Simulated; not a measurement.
LiCl (Fm-3m), the program with PBEsol, rigid bands: band gap 6.35 eV, N_c = 8.12e18 cm⁻³ and N_v = 8.81e20 cm⁻³ at 300 K, conductivity masses of 0.476 mₑ (electrons) and 1.67 mₑ (holes). Take k_BT = 0.02585 eV.

### Question
Find the intrinsic carrier density and the intrinsic Fermi level.

### Answer
n_i = √(N_c N_v) exp(−E_g/2k_BT) = 8.46e19 × exp(−122.81) = 3.9e-34 cm⁻³. The level lies (k_BT/2) ln(N_v/N_c) = 61 meV from mid-gap (positive towards the conduction band). Each 0.1 eV added to the gap lowers n_i by a factor of 6.9.

### Question
A film of it is 8 nm thick. Estimate the confinement energies in an infinite well.

### Answer
ħ²π²/(2m t²) = 0.376 eV·nm²/(m/mₑ × t²) gives 12.3 meV for electrons and 3.52 meV for holes, so the gap would widen to about 6.37 eV. Finite barriers and nonparabolic bands lower this, and with several valleys or bands the heaviest mass along the normal sets the lowest level, not this average.

### Question
What thermal injection velocity √(2k_BT/πm) limits a ballistic channel?

### Answer
7.80e6 cm/s for electrons and 4.16e6 cm/s for holes, a ratio of √(m_h/m_e) = 1.87, for dilute carriers.

Rigid, parabolic bands with the computed gap; masses take one relaxation time for all states. PBEsol makes the gap of LiCl much too small, so the true band-to-band n_i is lower by many orders of magnitude. Holes in alkali halides self-trap as small polarons, so the hole figures describe an ideal rigid lattice, not a working channel. Spin-orbit coupling is left out; where it splits the top of the valence band, N_v and the p-type Seebeck coefficient come out somewhat high without it.
